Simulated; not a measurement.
Terminations of the (110) surface of germanium, measured from the surface 'H on every dangling bond'. Atoms come from or go to: Br: ½ Br2(g), Cl: ½ Cl2(g), F: ½ F2(g), Ga: alpha gallium, Ge: germanium, H: ½ H2(g), N: ½ N2(g), Sb: rhombohedral Sb, Si: silicon, Sn: beta tin. ΔE is the energy of forming the row's surface from that one (negative: more stable at these reservoirs); the vacuum level's shift is aligned on the shared bottom. No zero-point or thermal terms. These are constructed structures in small cells; real faces may alloy, dewet or reconstruct in larger ones, and not all known structures of the face are among them. Slabs of about 16 Å with all that they carry, Fermi-Dirac smearing of 0.025 eV. Bottom of the slabs: built like the top, H on every dangling bond, free. Relaxed from the named starts with such symmetry as they have, on meshes of like density; energies extrapolated to zero smearing; no spin-orbit coupling, no U. Spin-polarised runs, if any, are marked in brackets, and their order is one that fits the cell; the others ran without spin. Where a second, spin-polarised start was run, the lower counts. A dash marks a value that is undefined for that row (no clear gap, or no work function of a gapped slab) or was not read reliably on its mesh.

Level of theory: PBE (plane waves to 420 eV, PAW).

| surface | atoms added per 1x1 | ΔE per 1x1 (eV) | shift of the vacuum level (eV) | work function (eV) |
|---|---|---|---|---|
| Si on all atoms bonded under the surface atoms, H on every dangling bond | -2 Ge, +2 Si | 0.10 | 0.02 | – |
| Sb on one of 2 atoms of the third shell, no caps [spin start, no net moment] | -1 Ge, -2 H, +1 Sb | 1.62 | 0.79 | 4.82 |
| Sb on one of 2 atoms of the third shell, H on every dangling bond [spin start, no net moment] | -1 Ge, +1 Sb | (withheld) | -0.25 | 3.53 |
| Br on every dangling bond | +2 Br, -2 H | -1.75 | 1.30 | – |
| Si on all atoms bonded under the surface atoms, no caps (top atoms held level by symmetry, so buckling was not tried) | -2 Ge, -2 H, +2 Si | (withheld) | 0.41 | 4.67 |
| H on 1 of 2 dangling bonds, none on a one-bond Ge at depth 0.0 Å [spin, 0.6 μB a cell] | -1 H | 0.71 | 0.28 | 4.59 |
| F on every dangling bond | +2 F, -2 H | -5.87 | 2.62 | – |
| NH2 on every dangling bond | +2 H, +2 N | (withheld) | -1.04 | – |
| Sn on one of 2 atoms under the surface, Cl on every dangling bond (like top atoms buckled by 0.9 Å) | +2 Cl, -1 Ge, -2 H, +1 Sn | -2.34 | 1.70 | – |
| Ga on one of 2 atoms under the surface, H on every dangling bond [spin start, no net moment] | +1 Ga, -1 Ge | (withheld) | 0.59 | 5.21 |
| Sb on one of 2 surface atoms, no caps [spin start, no net moment] | -1 Ge, -2 H, +1 Sb | 0.61 | 0.33 | 4.71 |
| Si on one of 2 surface atoms, H on every dangling bond | -1 Ge, +1 Si | -0.09 | -0.02 | – |

### Question
Fill in the missing entries.

### Answer

- Sb on one of 2 atoms of the third shell, H on every dangling bond [spin start, no net moment], ΔE per 1x1 (eV): 1.06
- Si on all atoms bonded under the surface atoms, no caps, ΔE per 1x1 (eV): 1.52
- NH2 on every dangling bond, ΔE per 1x1 (eV): -1.57
- Ga on one of 2 atoms under the surface, H on every dangling bond [spin start, no net moment], ΔE per 1x1 (eV): 0.41
